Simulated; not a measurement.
Start from KBr in the rock salt structure (space group Fm-3m, No. 225; a = 6.7052 Å). Axes: x, y, z lie along the cube axes.

Level of theory: PBE/PAW, without spin-orbit coupling.

Before the change:

The valence-band top at Γ is 0.00, 0.00, 0.00 eV and the band gap is 4.31 eV. The shortest interatomic distance comes out as 3.353 Å.

The change: a free-standing slab of 2 layers (4 atoms, 2 a layer) is cut normal to the z axis, with 15 Å of vacuum and the in-plane cell held at bulk.

Q: What does the calculation give for the valence-band top at Γ, gap character, band gap and shortest interatomic distance after the change?

A: The valence-band top at Γ (three highest levels, from the VBM) goes from 0.00, 0.00, 0.00 eV to 0.00, 0.00, -0.12 eV; the gap character amounts to direct at Γ; the band gap goes up by 0.055 eV to 4.37 eV; the shortest interatomic distance shrinks by 0.042 Å, from 3.353 Å to 3.311 Å.

Stability against distortions was not tested. k-point labels follow each cell's own Brillouin zone.
